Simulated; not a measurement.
Functionals compared on the (10-11) surface of hexagonal (lonsdaleite) Si in its 1x1 cell, outermost plane spacing 1.36 Å in the ideal cut (one of several cuts of this face) (in the relaxation 2 Si–Si bonds formed), in the program (plane waves, PAW). The structure was relaxed with PBE; the other rows are single points on it, each with its references at the same level. Cutoff 420 eV (500 eV for r2SCAN).

Slab: 18 atoms, 13.2 Å thick at the start; k 7x4x1, smearing 0.025 eV, dipole-corrected; all atoms relaxed; held to the part of the start's symmetry that mesh and held atoms allow; no spin (no spin-polarised run to compare, though such a face may carry moments), no spin-orbit, no U. The slab shows no gap on its mesh. These notes are the PBE run's.

```csv
functional,surface energy (J/m²),rough cost of the single point
PBE,1.45,–
LDA,___,about 90 core-seconds (a rough figure)
PBEsol,1.50,around 80 core-seconds (rough)
RPBE,1.37,around 80 core-seconds (rough)
r2SCAN,1.65,roughly 2.6 core-minutes
```

Problem. Complete the blanks.

Solution. 
- LDA, surface energy (J/m²): 1.55

The program is an electronic-structure code.
